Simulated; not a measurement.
Base system: CdTe in the zinc blende structure (space group F-43m, No. 216; a = 6.618 Å). Axes: x, y, z lie along the cube axes.

Method: PBE (plane waves to 420 eV, PAW, no spin-orbit coupling).

Modification: tensor shear ε_xy = +1.43 % (engineering shear γ = 0.0286), atoms relaxed at fixed cell.

Question: Predict the stress tensor and what it implies for the stiffness.

Answer: Stress of the strained cell less that of the base (GPa, compression positive):
```
   0.00   -0.53    0.00
  -0.53    0.00    0.00
   0.00    0.00    0.00
```

Then −Δσ/γ with γ = 2ε = 0.0286 gives secant stiffness values (nonlinear terms included at this strain): C66 ≈ 19 GPa.

No phonon test of stability was made.

The program is a code for electronic structure.
